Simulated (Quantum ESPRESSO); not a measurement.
Checking a run of Quantum ESPRESSO on SiC (P6_3mc, 4 atoms in the cell). The aim is a self-consistent single point with DFT, PBE, plane waves, GBRV 1.5 ultrasoft (PBE) pseudopotentials.

Cell that was meant: a = 3.1445 Å, b = 3.1445 Å, c = 5.1618 Å, α = 90.00°, β = 90.00°, γ = 120.00°.

Part of the input:

```fortran
    conv_thr = 1.0d-10
/
ATOMIC_SPECIES
Si    28.0850  c_pbe_v1.2.uspp.F.UPF
C     12.0110  si_pbe_v1.uspp.F.UPF
ATOMIC_POSITIONS angstrom
Si  0.000000000    1.815482604    2.578832782
Si  1.572254055    0.907741302    5.159730282
C   0.000000000    1.815482604    4.518635343
C   1.572254055    0.907741302    1.937737843
K_POINTS automatic
10 10 5  0 0 0
```

The program printed (abridged):

```
     G-vector sticks info
     --------------------
     sticks:   dense  smooth     PW     G-vecs:    dense   smooth      PW
   [... lines left out ...]
        k(    1) = (   0.0000000   0.0000000   0.0000000), wk =   0.0040000
        k(    2) = (   0.0000000   0.0000000   0.1218378), wk =   0.0080000
        k(    3) = (   0.0000000   0.0000000   0.2436756), wk =   0.0080000
   [... 39 lines left out ...]

     Dense  grid:    14317 G-vectors     FFT dimensions: (  27,  27,  48)

     Smooth grid:    10161 G-vectors     FFT dimensions: (  24,  24,  40)

     Initial potential from superposition of free atoms

     starting charge      15.9986, renormalised to      16.0000
     Self-consistent Calculation

     iteration #  1     ecut=    40.00 Ry     beta= 0.70

     total energy              =     -41.93413530 Ry
     estimated scf accuracy    <       0.81328632 Ry

     iteration #  2     ecut=    40.00 Ry     beta= 0.70

     total energy              =     -42.17998930 Ry
     estimated scf accuracy    <       0.31770365 Ry

     iteration #  3     ecut=    40.00 Ry     beta= 0.70

     total energy              =     -42.22610569 Ry
     estimated scf accuracy    <       0.00430301 Ry

   [... 6 blocks of this kind left out ...]

     iteration # 10     ecut=    40.00 Ry     beta= 0.70

     total energy              =     -42.22838284 Ry
     estimated scf accuracy    <          1.5E-10 Ry

     iteration # 11     ecut=    40.00 Ry     beta= 0.70
     End of self-consistent calculation

     the Fermi energy is    10.0274 ev

!    total energy              =     -42.22838284 Ry
     estimated scf accuracy    <          2.7E-13 Ry
     smearing contrib. (-TS)   =      -0.00000000 Ry
     internal energy E=F+TS    =     -42.22838284 Ry

     convergence has been achieved in  11 iterations

     Forces acting on atoms (cartesian axes, Ry/au):

     atom    1 type  1   force =     0.00000000    0.00000000   -0.00040944
     atom    2 type  1   force =    -0.00000000   -0.00000000   -0.00040944
     atom    3 type  2   force =     0.00000000    0.00000000    0.00040944
     atom    4 type  2   force =    -0.00000000   -0.00000000    0.00040944

     Total force =     0.000819     Total SCF correction =     0.000000

          total   stress  (Ry/bohr**3)                   (kbar)     P=     -100.38
  -0.00068531   0.00000000   0.00000000         -100.81        0.00        0.00
   0.00000000  -0.00068531  -0.00000000            0.00     -100.81       -0.00
   0.00000000  -0.00000000  -0.00067646            0.00       -0.00      -99.51

   JOB DONE.
```

### Question
Is this run sound? If not, what is wrong?

### Answer
The run is not sound. The fault is potential files assigned to the wrong elements. Each file describes one element; swapped files put carbon on the silicon sites and silicon on the carbon sites. In this structure that gives the same SiC crystal, only inverted, so the energy, pressure and gap can't reveal the swap; in most other compounds they would change. To fix it, match the files to the elements. The run converged in 11 iterations, and against the sound input the pressure stays at -10.04 GPa, the largest force stays at 0.011 eV/Å and the gap on the mesh stays at 2.539 eV.

The sound input it was made from differs as follows (other fixes are possible):
```diff
-Si    28.0850  c_pbe_v1.2.uspp.F.UPF
-C     12.0110  si_pbe_v1.uspp.F.UPF
+Si    28.0850  si_pbe_v1.uspp.F.UPF
+C     12.0110  c_pbe_v1.2.uspp.F.UPF
-Si  0.000000000    1.815482604    2.578832782
-Si  1.572254055    0.907741302    5.159730282
-C   0.000000000    1.815482604    4.518635343
-C   1.572254055    0.907741302    1.937737843
+Si    0.000000000    1.815482604    2.578832782
+Si    1.572254055    0.907741302    5.159730282
+C     0.000000000    1.815482604    4.518635343
+C     1.572254055    0.907741302    1.937737843
```

With that input, the run converged in 10 iterations: free energy E − TS -574.5464 eV; top of the valence band (on the code's own zero) 8.79 eV; gap on the k-point mesh 2.54 eV; pressure -10.04 GPa; largest force (vector length) 0.011 eV/Å (DFT, PBE, plane waves, GBRV 1.5 ultrasoft (PBE) pseudopotentials).

On the sound input: the starting cell comes from a database of computed structures (which also holds hypothetical and non-ambient phases and stackings), without a prior relaxation at this level. Its lattice was rescaled by a random factor within 2.5 % of one. With a pressure of about -10 GPa the cell is away from its equilibrium volume at this level.
